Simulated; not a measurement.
**SnO, response to strain**

Take SnO (space group P4/nmm, No. 129; a = 3.8371 Å, c = 4.7588 Å; layered, stacked along the Cartesian z axis) as the base. Axes: x, y, z lie along a, b, c of the conventional cell.

Strains are applied to the cell and any free atomic positions relax.

Calculations: plane-wave PAW DFT at the PBE-D3(BJ) level (unnamed code 420 eV), spin-orbit coupling left out.

Notes on the quantities. pressure: mean of the normal stresses, compression positive; energy relative to the base: free energy F.

```json
[
 {"change": "base", "volume per atom": "17.52 Å³", "pressure": "0.0 GPa", "largest internal atomic displacement": "–", "energy relative to the base": "0 meV/atom"},
 {"change": "uniaxial strain ε_xx = −3.00 %", "volume per atom": "16.99 Å³", "pressure": "2.0 GPa", "largest internal atomic displacement": "0.029 Å", "energy relative to the base": "+4.7 meV/atom"},
 {"change": "uniaxial strain ε_xx = −2.40 %", "volume per atom": "17.10 Å³", "pressure": "1.6 GPa", "largest internal atomic displacement": "0.023 Å", "energy relative to the base": "+3.0 meV/atom"},
 {"change": "uniaxial strain ε_xx = −1.80 %", "volume per atom": "17.20 Å³", "pressure": "[?]", "largest internal atomic displacement": "[?]", "energy relative to the base": "[?]"},
 {"change": "uniaxial strain ε_xx = −1.20 %", "volume per atom": "17.31 Å³", "pressure": "0.8 GPa", "largest internal atomic displacement": "0.011 Å", "energy relative to the base": "+0.7 meV/atom"},
 {"change": "uniaxial strain ε_xx = −0.60 %", "volume per atom": "17.41 Å³", "pressure": "0.4 GPa", "largest internal atomic displacement": "–", "energy relative to the base": "+0.2 meV/atom"}
]
```

**Question.** What belongs in the blanks?

**Answer.** 
- uniaxial strain ε_xx = −1.80 %, pressure: 1.2 GPa
- uniaxial strain ε_xx = −1.80 %, largest internal atomic displacement: 0.017 Å
- uniaxial strain ε_xx = −1.80 %, energy relative to the base: +1.7 meV/atom

Stability against distortions was not tested. All final runs are without spin polarisation.
